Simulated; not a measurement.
Start from WN (space group P-6m2, No. 187; a = 2.843 Å, c = 2.875 Å).

The other end (x = 1) is CrN (space group P-6m2, No. 187; non-magnetic; a model cell, its experimental status unchecked): 7.80 Å³/atom, gap zero; this end may not be an ambient phase.

The values are results of an electronic-structure code, PBEsol, PAW, cutoff 420 eV, without spin-orbit coupling, not measurements.

Base values:

The volume per atom is 10.06 Å³.

It is then changed as follows: a fraction x = 0.75 of the W sites is given to Cr, ordered in a cell of 8 atoms (starting symmetry Pmm2) and fully relaxed.

Tabulated Pauling electronegativity and covalent radius: W 2.36, 1.62 Å; Cr 1.66, 1.39 Å.

Starting cell:

```yaml
crystal:
  lattice:
    - [-2.67303, 0.00000, 0.00000]
    - [0.00000, -4.62982, 0.00000]
    - [0.00000, 0.00000, 5.40626]
  atoms:
    - { symbol: N, position: [0.00000, 0.00000, 0.00000] }
    - { symbol: N, position: [0.00000, 0.00000, 0.50000] }
    - { symbol: N, position: [0.50000, 0.50000, 0.00000] }
    - { symbol: N, position: [0.50000, 0.50000, 0.50000] }
    - { symbol: Cr, position: [0.00000, 0.66667, 0.25000] }
    - { symbol: Cr, position: [0.00000, 0.66667, 0.75000] }
    - { symbol: Cr, position: [0.50000, 0.16667, 0.25000] }
    - { symbol: W, position: [0.50000, 0.16667, 0.75000] }
```

### Question
What does the calculation give for the mean first-shell distances and volume per atom after the change?

### Answer
The mean first-shell distances is W–N 2.082 Å (end compound 2.182 Å), Cr–N 2.042 Å (end compound 1.997 Å); the volume per atom falls by 1.61 Å³ to 8.45 Å³.

These are small ordered cells, not random alloys; other orderings at the same x differ. Stability against distortions was not tested. Seeded moments were not kept for x(Cr) = 0.75, 8 atoms, Pmm2 and W → Cr. The final runs are not spin-polarised. An odd electron count without spin: WN and CrN.
